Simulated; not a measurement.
A structure of (MgO)17/(GaN)3 rock salt (110) superlattice on MgO (GaN held in this type, which need not be the stable form) off equilibrium:

```yaml
crystal:
  lattice:
    - [3.00776, 0.00000, 0.00000]
    - [0.00000, 4.25361, 0.00000]
    - [0.00000, 0.00000, 30.11370]
  atoms:
    - { symbol: Mg, position: [0.00000, 0.00000, 0.00000] }
    - { symbol: O, position: [0.00000, 0.50000, 0.00000] }
    - { symbol: Mg, position: [0.50000, 0.50000, 0.04994] }
    - { symbol: O, position: [0.50000, 0.00000, 0.04994] }
    - { symbol: Mg, position: [0.00000, 0.00000, 0.09988] }
    - { symbol: O, position: [0.00000, 0.50000, 0.09988] }
    - { symbol: Mg, position: [0.50000, 0.50000, 0.14982] }
    - { symbol: O, position: [0.50000, 0.00000, 0.14982] }
    - { symbol: Mg, position: [0.00000, 0.00000, 0.19976] }
    - { symbol: O, position: [0.00000, 0.50000, 0.19976] }
    - { symbol: Mg, position: [0.50000, 0.50000, 0.24970] }
    - { symbol: O, position: [0.50000, 0.00000, 0.24970] }
    - { symbol: Mg, position: [0.00000, 0.00000, 0.29964] }
    - { symbol: O, position: [0.00000, 0.50000, 0.29964] }
    - { symbol: Mg, position: [0.50000, 0.50000, 0.34958] }
    - { symbol: O, position: [0.50000, 0.00000, 0.34958] }
    - { symbol: Mg, position: [0.00000, 0.00000, 0.39952] }
    - { symbol: O, position: [0.00000, 0.50000, 0.39952] }
    - { symbol: Mg, position: [0.50000, 0.50000, 0.44946] }
    - { symbol: O, position: [0.50000, 0.00000, 0.44946] }
    - { symbol: Mg, position: [0.00000, 0.00000, 0.49940] }
    - { symbol: O, position: [0.00000, 0.50000, 0.49940] }
    - { symbol: Mg, position: [0.50000, 0.50000, 0.54934] }
    - { symbol: O, position: [0.50000, 0.00000, 0.54934] }
    - { symbol: Mg, position: [0.00000, 0.00000, 0.59928] }
    - { symbol: O, position: [0.00000, 0.50000, 0.59928] }
    - { symbol: Mg, position: [0.50000, 0.50000, 0.64922] }
    - { symbol: O, position: [0.50000, 0.00000, 0.64922] }
    - { symbol: Mg, position: [0.00000, 0.00000, 0.69916] }
    - { symbol: O, position: [0.00000, 0.50000, 0.69916] }
    - { symbol: Mg, position: [0.50000, 0.50000, 0.74910] }
    - { symbol: O, position: [0.50000, 0.00000, 0.74910] }
    - { symbol: Mg, position: [0.00000, 0.00000, 0.79904] }
    - { symbol: O, position: [0.00000, 0.50000, 0.79904] }
    - { symbol: Ga, position: [0.50000, 0.50000, 0.84918] }
    - { symbol: N, position: [0.50000, 0.00000, 0.84918] }
    - { symbol: Ga, position: [0.00000, 0.00000, 0.89952] }
    - { symbol: N, position: [0.00000, 0.50000, 0.89952] }
    - { symbol: Ga, position: [0.50000, 0.50000, 0.94986] }
    - { symbol: N, position: [0.50000, 0.00000, 0.94986] }
```

The numbers are results of PBE (plane waves to 420 eV, PAW), not measurements. Scalar-relativistic, without spin–orbit coupling. Its k-point mesh 8×6×1, Fermi–Dirac width 0.01 eV.

Q: What forces act on the atoms (eV/Å, in the order given), and what is the pressure?

A: 
```csv
atom,Fx,Fy,Fz
Mg1,0.000,0.000,-0.288
O2,0.000,0.000,0.395
Mg3,0.000,0.000,0.242
O4,0.000,0.000,0.301
Mg5,0.000,0.000,-0.021
O6,0.000,0.000,-0.066
Mg7,0.000,0.000,0.010
O8,0.000,0.000,0.021
Mg9,0.000,0.000,-0.001
O10,0.000,0.000,-0.006
Mg11,0.000,0.000,0.001
O12,0.000,0.000,0.002
Mg13,0.000,0.000,0.000
O14,0.000,0.000,0.000
Mg15,0.000,0.000,0.000
O16,0.000,0.000,0.000
Mg17,0.000,0.000,0.000
O18,0.000,0.000,0.000
Mg19,0.000,0.000,0.000
O20,0.000,0.000,0.000
Mg21,0.000,0.000,0.000
O22,0.000,0.000,0.000
Mg23,0.000,0.000,-0.001
O24,0.000,0.000,-0.002
Mg25,0.000,0.000,0.001
O26,0.000,0.000,0.006
Mg27,0.000,0.000,-0.010
O28,0.000,0.000,-0.021
Mg29,0.000,0.000,0.021
O30,0.000,0.000,0.066
Mg31,0.000,0.000,-0.242
O32,0.000,0.000,-0.301
Mg33,0.000,0.000,0.288
O34,0.000,0.000,-0.395
Ga35,0.000,0.000,1.017
N36,0.000,0.000,0.331
Ga37,0.000,0.000,0.000
N38,0.000,0.000,0.000
Ga39,0.000,0.000,-1.017
N40,0.000,0.000,-0.331
```

Pressure: 0.34 GPa.
